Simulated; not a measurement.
# MgS/ZnSe zinc blende (001) superlattice Mg6Zn6S7Se5 on Ge, with like interfaces (MgS held in this type, which need not be the stable form)

A (001) superlattice of 6 double layers of MgS and 6 of ZnSe (both in the zinc blende type), in-plane lattice that of Ge; the last plane of ZnSe is replaced by that of MgS, so both interfaces are alike; the cell holds Mg6S7Zn6Se5 (MgS held in this type, which need not be the stable form). Offsets are the edge of ZnSe less that of MgS.

Values marked by level come from PBE (plane waves to 420 eV, PAW); HSE06 (plane waves to 420 eV, PAW). Geometries and values that name no level are of the first. Scalar-relativistic, without spin–orbit coupling; PBE gaps are too small against experiment. Its k-point mesh 6×6×1, Fermi–Dirac width 0.01 eV. HSE06 ran on meshes of its own (5×5×4); its edges and gaps are taken over the mesh and over extra points off it, mostly where PBE has its edges.

The period is 33.55 Å and the in-plane lattice vector is 4.078 Å. The strain of bulk MgS held on this lattice, in plane and along the normal is +1.20 %, then -1.73 %, the strain of bulk ZnSe held on this lattice, in plane and along the normal comes out as +0.59 %, then -0.68 % and the PBE gap of the superlattice over the mesh and listed points off it is 1.57 eV. The valence offset, ZnSe less MgS (PBE) comes out as +1.18 eV and the valence offset, ZnSe less MgS (HSE06 edges on the PBE line-up) is +1.28 eV.

```xyz
24
Lattice="4.0777 0.0000 0.0000 0.0000 4.0777 0.0000 0.0000 0.0000 33.5518" Properties=species:S:1:pos:R:3 pbc="T T T"
Mg     0.0000     0.0000     1.3421
S      2.0388     0.0000     2.7408
Mg     2.0388     2.0388     4.1409
S      0.0000     2.0388     5.5413
Mg     0.0000     0.0000     6.9416
S      2.0388     0.0000     8.3420
Mg     2.0388     2.0388     9.7424
S      0.0000     2.0388    11.1427
Mg     0.0000     0.0000    12.5431
S      2.0388     0.0000    13.9432
Mg     2.0388     2.0388    15.3419
S      0.0000     2.0388    16.7374
Zn     0.0000     0.0000    18.0096
Se     2.0388     0.0000    19.4283
Zn     2.0388     2.0388    20.8485
Se     0.0000     2.0388    22.2718
Zn     0.0000     0.0000    23.6949
Se     2.0388     0.0000    25.1179
Zn     2.0388     2.0388    26.5409
Se     0.0000     2.0388    27.9639
Zn     0.0000     0.0000    29.3872
Se     2.0388     0.0000    30.8074
Zn     2.0388     2.0388    32.2262
S      0.0000     2.0388    -0.0534
```
